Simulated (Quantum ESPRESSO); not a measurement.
## Short convergence ladders for ZrB2 (P6mm, 3 atoms in the cell)

```
CELL_PARAMETERS angstrom
      1.59292    -2.75903     0.00000
      1.59292     2.75903     0.00000
      0.00000     0.00000     3.54765
ATOMIC_POSITIONS crystal
  Zr 0.00000 0.00000 0.01409
  B  0.33333 0.66667 0.50000
  B  0.66667 0.33333 0.50000
```

Base method: PBE, SSSP 1.1.2 precision (PBE) pseudopotentials (plane waves; Quantum ESPRESSO 7.5).

Base settings: ecutwfc = 50 Ry; ecutrho = 400 Ry; occupations = smearing; smearing = fd; degauss = 0.0073499 Ry; potentials = {Zr: Zr_pbe_v1.uspp.F.UPF, B: B_pbe_v1.01.uspp.F.UPF}; K_POINTS = automatic 7 7 6 0 0 0; conv_thr = 1e-10 Ry; mixing_beta = 0.4.

The count of work is k-points × plane waves × bands × iterations; it is no time. 

**The width of Fermi-Dirac smearing**

In this ladder: K_POINTS = automatic 12 12 10 0 0 0.

Narrow widths need finer meshes than wide ones, so the last steps can hold mesh noise.

Only quantities that move along the ladder and can be compared are tabulated; pressure and forces are left out, as mesh noise rules them at narrow widths.

```csv
degauss,free energy less the last step's (meV/atom),energy extrapolated to zero width less the last step's (meV/atom)
0.073499 Ry,-373.69,108.60
0.036749 Ry,-59.25,18.86
0.02205 Ry,-15.90,3.39
0.0147 Ry,-6.00,0.51
0.0073499 Ry,-1.21,-0.15
0.0036749 Ry,0.00,0.00
```

Widest degauss that holds the energy extrapolated to zero width within 2 meV/atom of the last step, with all finer ones: 0.0147 Ry; the step before is off by 3.4 meV/atom.

Widest degauss that holds the free energy within 5 meV/atom of the last step, with all finer ones: 0.0073499 Ry; the step before is off by 6.0 meV/atom.

**The width of Methfessel-Paxton smearing**

In this ladder: smearing = mp; K_POINTS = automatic 12 12 10 0 0 0.

Narrow widths need finer meshes than wide ones, so the last steps can hold mesh noise.

Only quantities that move along the ladder and can be compared are tabulated; pressure and forces are left out, as mesh noise rules them at narrow widths.

| degauss | free energy less the last step's (meV/atom) |
|---|---|
| 0.073499 Ry | 7.46 |
| 0.036749 Ry | 0.34 |
| 0.02205 Ry | -0.19 |
| 0.0147 Ry | -0.12 |
| 0.0073499 Ry | -0.03 |
| 0.0036749 Ry | 0.00 |

Widest degauss that holds the free energy within 5 meV/atom of the last step, with all finer ones: 0.036749 Ry; the step before is off by 7.5 meV/atom.

**The mesh under tetrahedron occupations**

In this ladder: occupations = tetrahedra_opt; smearing = default; degauss = default.

Only quantities that move along the ladder and can be compared are tabulated.

```csv
K_POINTS,free energy less the last step's (meV/atom),pressure (GPa),largest difference of a force vector from the last step's (eV/Å),count of work / last
automatic 5 5 4 0 0 0,14.54,-2.34,0.009,0.015
automatic 6 6 5 0 0 0,16.98,-2.42,0.053,0.022
automatic 8 8 6 0 0 0,1.12,-2.63,0.002,0.042
automatic 9 9 7 0 0 0,3.57,-2.58,0.005,0.050
automatic 12 12 9 0 0 0,1.75,-2.62,0.003,0.099
automatic 14 14 11 0 0 0,1.35,-2.62,0.001,0.15
automatic 18 18 14 0 0 0,0.63,-2.63,0.001,0.31
automatic 22 22 17 0 0 0,0.32,-2.64,0.000,0.49
automatic 28 28 22 0 0 0,0.00,-2.65,0.000,1.0
```

Coarsest K_POINTS that holds the forces within 0.02 eV/Å of the last step, with all finer ones: automatic 8 8 6 0 0 0, at 0.042 of the last step's count of work; the step before is off by 0.053 eV/Å.

State of the free energy at the end of the ladder: still drifting one way, by 0.63 meV/atom over the last two steps, so the last step is no safe reference.

Coarsest K_POINTS that holds the pressure within 0.1 GPa of the last step, with all finer ones: automatic 8 8 6 0 0 0, at 0.042 of the last step's count of work; the step before is off by 0.23 GPa.

On the base run: the starting cell has typed, rounded lattice constants, without a prior relaxation at this level. Its lattice was rescaled by up to half a per cent. One atom was moved a little off its site on purpose.

Left out of this page: 4 runs of the series outside the window shown, repeating another row's setting, or not comparable.
